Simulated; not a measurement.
TlBiS2: response to strain

The reference is TlBiS2 (space group R-3m, No. 166; a = 4.1572 Å, c = 22.3342 Å (hexagonal axes)). Axes: x lies along a and z along c of the hexagonal cell.

Strains are applied to the cell and any free atomic positions relax.

Computed with DFT with PBE, PAW potentials and a 420 eV plane-wave cutoff, no spin-orbit coupling.

Notes on the quantities. energy relative to the base: free energy F.

```tsv
variant	energy relative to the base	hole mass	volume per atom	electron mass
base	0 meV/atom	0.25 mₑ along c, 0.23 mₑ across (at Γ)	27.86 Å³	0.21 mₑ along c, 0.15 mₑ across (at Γ)
uniaxial strain ε_zz = −3.00 %	+4.7 meV/atom	0.15 mₑ along z, 0.17 mₑ across (at Γ)	27.02 Å³	0.13 mₑ along z, 0.15 mₑ across (at Γ)
uniaxial strain ε_zz = −2.40 %	+3.0 meV/atom	–	27.19 Å³	0.15 mₑ (at Γ)
uniaxial strain ε_zz = −1.80 %	+1.7 meV/atom	0.19 mₑ (at Γ)	27.35 Å³	0.17 mₑ along z, 0.15 mₑ across (at Γ)
uniaxial strain ε_zz = −1.20 %	+0.7 meV/atom	0.22 mₑ along z, 0.20 mₑ across (at Γ)	27.52 Å³	0.18 mₑ along z, 0.15 mₑ across (at Γ)
uniaxial strain ε_zz = −0.60 %	+0.2 meV/atom	0.24 mₑ along z, 0.21 mₑ across (at Γ)	27.69 Å³	0.20 mₑ along z, 0.15 mₑ across (at Γ)
```

With Bi and Tl present, leaving out spin-orbit coupling can change the band edges. The levels and masses belong to the bands next to the band gap. Effective masses come from finite differences of ±0.01 Å⁻¹. Stability against distortions was not tested.
